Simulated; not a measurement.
Consider a 24-atom cell of (Ti,Sn)O2 started in the polar orthorhombic (Pca2_1) structure, site fractions Ti 0.250, Sn 0.750, short-range order 0.00 among the nearest mixed sites of the first mixed sublattice (0 is random, a negative value favours unlike neighbours), space group Pc at the end. The start below was relaxed beforehand with a learned potential, which had already taken it away from that structure type:

```xyz
24
Lattice="5.7564 0.0000 0.0005 0.0000 9.5600 0.0000 -0.0012 0.0000 5.2159" Properties=species:S:1:pos:R:3 pbc="T T T"
Sn     3.3463     3.6143     1.5368
Ti     3.2984     8.3366     1.5271
Sn     5.3006     3.6158     4.1490
Sn     5.2352     8.3434     4.1440
Sn     2.4224     1.1642     4.1488
Sn     2.3570     5.9966     4.1437
Sn     0.4681     1.1657     1.5366
Ti     0.4202     6.0034     1.5269
O      4.9990     4.7415     0.6888
O      4.9044     9.4334     0.6611
O      3.6982     4.6968     3.2812
O      3.6821     9.3969     3.1601
O      0.8200     0.0832     3.2810
O      0.8039     4.9431     3.1598
O      2.1208     0.0385     0.6886
O      2.0262     4.9066     0.6609
O      2.0392     2.2860     2.4422
O      2.1576     7.1115     2.3588
O      0.8665     2.2979    -0.1645
O      0.7619     7.0227    -0.1221
O      3.7447     2.4821    -0.1642
O      3.6401     7.3173    -0.1219
O      4.9174     2.4940     2.4424
O      5.0358     7.2285     2.3590
```

Methods: PBE (plane waves to 420 eV, PAW); HSE06 (plane waves to 420 eV, PAW). Geometries and values that name no level are of the first. Spin–orbit coupling is left out; the runs are not spin-polarised. Its k-point mesh 4×2×4, Fermi–Dirac width 0.01 eV. HSE06 ran on meshes of its own (3×2×3); its edges and gaps are taken over the mesh and over extra points off it, mostly where PBE has its edges.

Q: Predict the alloy's volume, bond lengths and gap.

A: 
```
Item                                                                                                                                                                                                                                 Value
--------------------------------------------------------  --------------------------------------------------------------------------------------------------------------------------------------------------------------------------------
volume per atom                                                                                                                                                                                                                   11.88 Å³
O–Sn bonds (within 1.22 times the sum of covalent radii)                                                                                                                                      2.093 Å on average, from 2.034 to 2.189 (36)
O–Ti bonds (within 1.22 times the sum of covalent radii)                                                                                                                                      2.013 Å on average, from 1.868 to 2.235 (12)
check of the structure type                               not passed: over a tenth of the atoms count other neighbours than the ideal type within 1.2 times their shortest bond (scaled by covalent radii), so no mixing enthalpy is given
PBE gap over the mesh and listed points off it                                                                                                                                                                                     2.02 eV
HSE06 gap (3×2×3 mesh)                                                                                                                                                                                                             3.65 eV
```
